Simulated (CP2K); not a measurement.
One base run on LuSe2 (P4/nmm, 6 atoms in the cell) and variants with one or a few settings moved

```yaml
crystal:
  lattice:
    - [4.00560, 0.00000, 0.00000]
    - [0.00000, 4.00560, 0.00000]
    - [0.00000, 0.00000, 8.12390]
  atoms:
    - { symbol: Lu, position: [0.00000, 0.50000, 0.72712] }
    - { symbol: Lu, position: [0.50000, 0.00000, 0.27288] }
    - { symbol: Se, position: [0.00000, 0.50000, 0.37095] }
    - { symbol: Se, position: [0.50000, 0.00000, 0.62905] }
    - { symbol: Se, position: [0.00000, 0.00000, 0.00000] }
    - { symbol: Se, position: [0.50000, 0.50000, 0.00000] }
```

Base run A: PBEsol, GPW, TZVP-MOLOPT-SR-GTH basis, GTH-PBE potentials (GTH_POTENTIALS) (CP2K), self-consistent single point.

Its settings: CUTOFF = 500 Ry; REL_CUTOFF = 60 Ry; SMEAR/METHOD = GAUSSIAN; SIGMA = 0.1 eV; KPOINTS/SCHEME = MONKHORST-PACK 6 6 3; GAMMA_CENTERED = T; XC_FUNCTIONAL = PBE:PBESOL; Lu/BASIS_SET = TZVP-MOLOPT-SR-GTH-q25; Lu/POTENTIAL = GTH-PBE-q25; Se/BASIS_SET = TZVP-MOLOPT-SR-GTH-q6; Se/POTENTIAL = GTH-PBE-q6; METHOD = GPW; EPS_DEFAULT = 1e-10; NGRIDS = 5; SCF_GUESS = ATOMIC; EPS_SCF = 1e-06; MAX_SCF = 100; ADDED_MOS = 13; MIXING/METHOD = BROYDEN_MIXING; MIXING/ALPHA = 0.2.

The starting cell comes from a database of computed structures (which also holds hypothetical and non-ambient phases and stackings), without a prior relaxation at this level. Values carry the incompleteness of an atom-centred basis. The potentials were made for another functional than the one used. The run gives no clean gap (levels at the Fermi energy touch, overlap or are partly filled at this smearing), which alone does not show that the compound is a metal. Forces are not converged at the 500 Ry cutoff: at 750 Ry the largest one is 0.169 instead of 0.279 eV/Å, so force changes of about this size between runs may be partly grid noise.

ΔF is the free energy per atom less that of run A. A dash stands where there is no value to compare (another energy zero or no entropy term, no result, no spin, no clean gap, or a mesh too coarse for one). Total energies depend on the potentials, the functional and any Hubbard or dispersion term, so they are compared only between runs that share all of them.

Run A gave: pressure (GPa) -1.04; largest force (eV/Å) 0.279; k-points 56.

Runs:
- B: EPS_SCF: 1e-06 → 0.01
- C: CUTOFF: 500 Ry → 750 Ry
- D: PAIR_POTENTIAL/TYPE: unset → DFTD3(BJ); REFERENCE_FUNCTIONAL: unset → PBEsol; R_CUTOFF: unset → 15 angstrom; CALCULATE_C9_TERM: unset → T [PBEsol-D3(BJ)+ATM]
- E: lattice scaled by 1.015
- F: MIXING/ALPHA: 0.2 → 0.1
- G: FULL_GRID: default → T
- H: XC_SMOOTH_RHO: default → NN10; XC_DERIV: default → NN10_SMOOTH
- I: SCF_GUESS: ATOMIC → RANDOM

Task: What does run E change against A?

Result: The free energy goes up by 19.0 meV/atom, the pressure goes from -1.04 to -4.34 GPa and the largest force goes from 0.279 to 0.422 eV/Å.

Task: What does run H change against A?

Result: The free energy goes up by 2.02 eV/atom, the pressure goes from -1.04 to -10.18 GPa and the largest force goes from 0.279 to 0.209 eV/Å. The shift is numerical: smoothing the density on the grid alters the exchange-correlation energy, so energies with and without it must not be mixed.

Task: What does run B change against A?

Result: The free energy stays essentially unchanged (within 1 meV/atom), the pressure goes from -1.04 to -0.89 GPa and the largest force goes from 0.279 to 0.267 eV/Å.

```csv
run,ΔF (meV/atom),pressure (GPa),largest force (eV/Å),k-points
A,0.00,-1.04,0.279,56
B,0.33,-0.89,0.267,56
C,3.9,-1.16,0.169,56
D,–,-3.81,0.279,56
E,19.0,-4.34,0.422,56
F,0.00,-1.04,0.279,56
G,0.00,-1.04,0.279,108
H,2015.5,-10.18,0.209,56
I,0.00,-1.04,0.279,56
```
